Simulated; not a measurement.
## Migration barriers: F vacancy in ZnF2 (P4_2/mnm), charge state +1

Defect migration in ZnF2 (P4_2/mnm): F vacancy, charge state +1. These are PBE, PAW (plane waves to 420 eV) values and carry that method's errors.

Settings: 72 host sites, the relaxed PBE lattice, the Γ point alone, smearing 0.01 eV, spin-restricted, no image-charge correction. Static, classical nuclei. The charge state is imposed; whether it is stable for some Fermi level was not computed. Forms of the defect that were not tried may lie lower.

Barriers: single points on a 2×2×2 k-point mesh shifted by half a step at the bands' geometries.

```
Route                                                   Start site over the lowest site run (eV)  Hop (Å)  Forward barrier (eV)  Backward barrier (eV)                          Neighbours at the start                 Neighbours at the saddle  Saddle order  Forward, on the band's own sampling (eV)
------------------------------------------------------  ----------------------------------------  -------  --------------------  ---------------------  -----------------------------------------------  ---------------------------------------  ------------  ----------------------------------------
one F atom jumps into the vacancy from a nearby F site                                      0.00     2.33                  0.41                   0.41                       2 Zn at 1.99, Zn at 2.22 Å                           2 Zn at 1.85 Å   first order                                      0.40
one F atom jumps into the vacancy from a nearby F site                                      0.00     2.73                  0.53                   0.53  F at 2.60; Zn at 2.02, Zn at 2.10, Zn at 2.11 Å                 Zn at 1.92, Zn at 2.34 Å   first order                                      0.53
one F atom jumps into the vacancy from a nearby F site                                      0.00     3.11                  0.91                   0.91                       2 Zn at 2.05, Zn at 2.08 Å  2 F at 2.47; Zn at 1.91, 2 Zn at 2.31 Å   first order                                      0.92
```

Paths come from nudged elastic bands with a climbing image. Of the routes that converged and passed our checks, the lowest saddle point lies 0.41 eV above the lowest of the sites run (one F atom jumps into the vacancy from a nearby F site); other sites, such as split forms, and other routes may lie lower. 

The whole set of runs took roughly 1.4 core-hours.
